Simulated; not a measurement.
Surface energy of the (331) surface of bcc V in its 1x1 cell, outermost plane spacing 0.34 Å in the ideal cut, worked from total energies, which count from the potentials' own zero.

Calculation: PBE (plane waves to 420 eV, PAW).

Model: 31-atom slab, 10.3 Å thick at the start (thin: gaps and levels are the slab's own), 9x4x1 mesh, Fermi-Dirac 0.1 eV, dipole correction, all atoms relaxed; held to the part of the start's symmetry that mesh and held atoms allow; no spin, no spin-orbit, no U.

| quantity | value |
|---|---|
| slab, V31 | -90271.9178 eV |
| bulk cell, V, on the slab's in-plane mesh | -2912.4114 eV |
| area of one face | 39.156 Å² |

Question: What surface energy follows, as the mean over the slab's two faces?

Answer: the slab holds N = 31 bulk cells, so E(slab) − N·E(bulk) = 12.835 eV. Divided by 2A = 78.31 Å² this is 163.9 meV/Å², and with 1 eV/Å² = 16.02 J/m², γ = 2.63 J/m².
